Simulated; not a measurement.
The reference is PbF₂ in the fluorite structure (space group Fm-3m, No. 225; a = 6.001 Å). Axes: x, y, z lie along the cube axes.

Method: plane-wave PAW DFT at the PBE level (unnamed code 420 eV), spin-orbit coupling left out.

Small strains at fixed cell, atoms relaxed; stresses less that of the base, compression positive, in the order xx, yy, zz, yz, xz, xy:

| strain tensor components (%) | stress (GPa) |
|---|---|
| -0.32, -0.42, 0.32, 0.40, 0.05, 0.02 | 0.38, 0.43, 0.04, -0.16, -0.02, -0.01 |
| 1.40, 0.00, 0.00, 0.00, 0.00, 0.00 | -1.40, -0.65, -0.65, 0.00, 0.00, 0.00 |
| 0.00, 0.00, 0.00, 0.00, 0.00, -1.10 | 0.01, 0.01, 0.02, 0.00, 0.00, 0.44 |

Question: Extract the cubic elastic constants and what follows from them, and test mechanical stability.

Answer: With σ_ii = C11 ε_ii + C12 (tr ε − ε_ii) and σ_ij = 2 C44 ε_ij (tension positive), least squares gives C11 ≈ 100 GPa, C12 ≈ 47 GPa and C44 ≈ 20 GPa (good to about 1 GPa or a few per cent; finite strains leave small residuals). Then B = (C11 + 2 C12)/3 ≈ 65 GPa, C′ = (C11 − C12)/2 is positive and larger than C44, so the Zener ratio C44/C′ is below one. The Born criteria for a cubic crystal are met. Phonon stability is a separate test, not made here.

Whether these cells are dynamically stable was not tested.
